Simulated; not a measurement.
Input:

```
CsPbCl3
1.0
    5.73561     0.00000     0.00000
    0.00000     5.73561     0.00000
    0.00000     0.00000     5.83885
Cs Pb Cl
1 1 3
Direct
  0.00000   0.00000   0.00000
  0.50000   0.50000   0.50000
  0.50000   0.00000   0.50000
  0.00000   0.50000   0.50000
  0.50000   0.50000   0.00000
```

No spin polarisation.

Computed with PBE, no spin-orbit coupling. Settings: 6×6×6 k-points, 0.05 eV Fermi–Dirac smearing.

**Question.** Predict the band gap, stress and gap character.

**Answer.** 
* **Band gap**: 2.19 eV
* **Stress (xx, yy, zz, yz, xz, xy; compression positive)**: (-0.14, -0.14, -0.79, 0.00, 0.00, 0.00) GPa
* **Gap character**: direct at A

With Pb present, leaving out spin-orbit coupling can change the band edges. The cells carry an imposed strain or load. Stability against distortions was not tested. The cell was made from CsPbCl3 in the cubic perovskite structure (space group Pm-3m, No. 221) by this change: uniaxial strain ε_zz = +1.80 %. Many cubic perovskites are stable only at high temperature; tilts and polar distortions were not tested. This is not the structure that CsPbCl3 has at room temperature and ambient pressure.
